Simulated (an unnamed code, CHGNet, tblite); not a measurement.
Rutile ZnF2: properties by level of theory

Reference values: lattice constant a 4.704 Å (measured, room temperature, not corrected to a static lattice; as tabulated in Kurzydłowski et al. (2020), arXiv:1912.01850); lattice parameter c 3.134 Å (measured, room temperature, no zero-point or thermal correction; as tabulated in Kurzydłowski et al. (2020), arXiv:1912.01850).

| level (code) | lattice constant a (Å) | lattice parameter c (Å) |
|---|---|---|
| GFN2-xTB (tblite) | 4.508 | 3.033 |
| CHGNet 0.3.0 | 4.814 | 3.168 |
| LDA (unnamed code) | 4.630 | 3.088 |
| PBEsol (unnamed code) | 4.718 | 3.128 |
| PBE-D4 (unnamed code) | 4.759 | 3.170 |
| r²SCAN (unnamed code) | 4.703 | 3.127 |

Differences from the reference values (errors of the level alone only where the reference is corrected to a static lattice):

| level | lattice constant a (%) | lattice parameter c (%) |
|---|---|---|
| GFN2-xTB | -4.17 | -3.22 |
| CHGNet 0.3.0 | +2.34 | +1.08 |
| LDA | -1.57 | -1.47 |
| PBEsol | +0.30 | -0.19 |
| PBE-D4 | +1.17 | +1.15 |
| r²SCAN | -0.02 | -0.22 |

Nearest: lattice constant a, not ranked (reference at room or unstated temperature); lattice parameter c, not ranked (reference at room or unstated temperature).

Machine-learned potentials (CHGNet 0.3.0) are trained on DFT data: a solid inside that data is no test of them.

Caveats: the method was fitted mainly to molecules (GFN2-xTB); the run uses a supercell at the zone centre in place of a k mesh (GFN2-xTB). The unnamed code's density-functional and Hartree–Fock values are scalar-relativistic unless marked +SOC, with PAW data made under PBE.

Differences are worked out from the printed values.

Computed values are for the static lattice.

The unnamed code is an electronic-structure program.
